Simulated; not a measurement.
**fluorite-type NiSi2 (0 0 1) on Si0.5Ge0.5, ordered in pairs of (001) planes (0 0 1), half a monolayer of S at both interfaces (film strained to the substrate, started from cuts of the bulks and a machine-learned relaxation)**

A periodic stack without vacuum, fluorite-type NiSi2 (0 0 1) on Si0.5Ge0.5, ordered in pairs of (001) planes (0 0 1), half a monolayer of S at both interfaces (film strained to the substrate, started from cuts of the bulks and a machine-learned relaxation): substrate slab Ge12Si12, film Ni8Si16S2, surface cells [[-2, 0], [-1, -1]] and [[-2, 0], [-1, -1]], film strained by +2.8 and +2.9 %, outermost planes Ge/Ge and Si/Ni as cut, which need not be the usual terminations and can put a slab off its formula.

The start was prepared with a machine-learned potential, and the result is one local minimum, with the in-plane cell held and forces under 0.04 eV/Å; the film can end far from its bulk form.

All values below come from PBE (plane waves to 420 eV, PAW). Spin–orbit coupling is left out; the runs are not spin-polarised; PBE gaps are too small against experiment. Its k-point mesh 4×7×1, Fermi–Dirac width 0.05 eV.

* **interface area**: 31.4 Å²
* **period**: 29.84 Å
* **gaps between the outermost planes at the two interfaces**: 1.60 and 0.55 Å
* **Ge–S contacts across the interfaces within 1.22 times the sum of covalent radii**: 2, mean 2.38 Å
* **Ge–Si contacts across the interfaces within 1.22 times the sum of covalent radii**: 2, mean 2.49 Å
* **Ge–Ni contacts across the interfaces within 1.22 times the sum of covalent radii**: 1, mean 2.37 Å
* **estimate of the barrier**: withheld, since the two interfaces are unlike

```xyz
50
Lattice="7.9255 0.0000 0.1289 -0.0002 3.9578 0.0120 -1.8213 -1.2305 29.8072" Properties=species:S:1:pos:R:3 pbc="T T T"
Ge     3.6901    -0.3900     4.3394
Ge    -0.3241    -0.4034     4.4045
Ge     3.7434     1.6214     0.6480
Ge    -0.1028     1.8912    -0.0824
Ge     3.5541    -0.4149    10.0368
Ge    -0.3692    -0.4179     9.9012
Ge     3.6644     1.5829     5.8338
Ge    -0.3401     1.5729     5.8676
Ge     3.5616    -0.4710    15.3603
Ge    -0.5505    -0.1271    15.6722
Ge     3.5174     1.5619    11.5214
Ge    -0.3874     1.5552    11.3745
Si     5.9417     1.6025     1.6362
Si     1.5836     1.5668     1.7048
Si     1.6427    -0.4114     3.0181
Si     5.7392    -0.3829     2.9847
Si     5.5730     1.5683     7.3355
Si     1.6672     1.5749     7.2241
Si     1.6403    -0.4080     8.5506
Si     5.5544    -0.4139     8.6614
Si     5.5404     1.5477    12.8588
Si     1.5018     1.5356    12.9026
Si     1.4375    -0.4491    14.2508
Si     5.6098    -0.4342    14.1813
Ni     6.3317     1.4376    22.4792
Ni     2.4821     1.4499    22.3438
Ni     0.3157     3.4711    19.9140
Ni     4.4727     3.3786    19.6737
Ni     6.2068     1.3423    27.5966
Ni     2.2718     1.6189    27.3596
Ni     0.3930    -0.5915    24.8822
Ni     4.3814    -0.5092    24.9746
Si     4.4526     1.4205    20.9877
Si     0.4721     1.4869    21.1364
Si     6.2785     3.4224    21.1828
Si     2.4322     3.4292    20.9299
Si     6.6671     3.5292    18.2728
Si     3.2900     3.8652    17.7224
Si     5.0488     1.4789    18.3409
Si     0.1773     1.5052    18.6752
Si     4.2955     1.4691    26.3563
Si     0.2734     1.3710    26.2848
Si     6.3121    -0.6126    26.4020
Si     2.3736    -0.3697    26.2185
Si     6.3474    -0.5475    23.7530
Si     2.4247    -0.5294    23.6238
Si     4.3692     1.4681    23.7408
Si     0.4147     1.4033    23.6521
S      1.8638     1.5830    17.3192
S      1.4403     2.3445    29.2348
```
